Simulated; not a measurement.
## ZnS, response to strain

The reference is ZnS in the wurtzite structure (space group P6_3mc, No. 186).

```xyz
4
Lattice="3.8451 0.0000 0.0000 -1.9226 3.3300 0.0000 0.0000 0.0000 6.3057" Properties=species:S:1:pos:R:3 pbc="T T T"
Zn     1.9226     1.1100     6.3048
Zn     0.0000     2.2200     3.1519
S      1.9226     1.1100     3.9433
S      0.0000     2.2200     0.7904
```

Cartesian axes are those of the cell as printed.

Strains are applied to the cell and any free atomic positions relax; under biaxial strain the out-of-plane vector relaxes too.

All numbers come from PBE (PAW, no spin-orbit coupling), earlier PAW set.

Notes on the quantities. energy relative to the base: free energy F; pressure: mean of the normal stresses, compression positive.

```csv
change,band gap,energy relative to the base,volume per atom,pressure,electron mass
base,2.07 eV,0 meV/atom,20.19 Å³,0.00 GPa,"0.16 mₑ along c, 0.18 mₑ across (at Γ)"
"biaxial strain +2.28 %, plane normal [001], relaxed out of plane",___,–,___,-2.03 GPa,–
isotropic strain −2.71 %,2.45 eV,+32 meV/atom,18.59 Å³,6.84 GPa,"0.17 mₑ along c, 0.20 mₑ across (at Γ)"
isotropic strain −2.62 %,2.43 eV,+29 meV/atom,18.64 Å³,6.57 GPa,"0.17 mₑ along c, 0.20 mₑ across (at Γ)"
isotropic strain −1.24 %,2.24 eV,___,19.44 Å³,2.81 GPa,"0.16 mₑ along c, 0.19 mₑ across (at Γ)"
tensor shear ε_yz = −0.98 %,2.06 eV,___,20.18 Å³,0.00 GPa,"0.16 mₑ along z, 0.18 mₑ across (at Γ)"
```

What belongs in the blanks?


- biaxial strain +2.28 %, plane normal [001], relaxed out of plane, band gap: 1.93 eV
- biaxial strain +2.28 %, plane normal [001], relaxed out of plane, volume per atom: 20.85 Å³
- isotropic strain −1.24 %, energy relative to the base: +6.3 meV/atom
- tensor shear ε_yz = −0.98 %, energy relative to the base: +0.7 meV/atom

Effective masses come from finite differences of ±0.01 Å⁻¹. Stability against distortions was not tested.
